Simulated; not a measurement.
Candidates (primitive cells; geometry: cell and atoms relaxed with PBE):
A. monolayer WS$_{2}$, a = b = 3.187 Å, c = 19.038 Å, α = β = 90.00°, γ = 120.00°
B. monolayer SnO (hypothetical GeS-type layer), a = 3.362 Å, b = 5.027 Å, c = 18.401 Å, α = β = γ = 90.00°
C. monolayer ZrSe2, a = 3.799 Å, b = 3.799 Å, c = 19.100 Å, α = 90.00°, β = 90.00°, γ = 120.00°
D. monolayer TiS2, a = b = 3.4133 Å, c = 18.7837 Å, α = β = 90.00°, γ = 120.00°
E. monolayer GeSe, a = 3.973 Å, b = 4.279 Å, c = 18.831 Å, α = β = γ = 90.00°

Question: Put the candidates in order of band gap, lowest first, for HSE06, rigid bands.

Answer: D (0.75 eV), C (1.16 eV), E (1.57 eV), A (2.28 eV), B (3.44 eV)

Spin-orbit coupling is left out.

All five are model free-standing layers. Real SnO has square litharge-type layers, so the gap of the GeS-type layer isn't that of the known material. The missing spin-orbit coupling matters most for monolayer WS2.
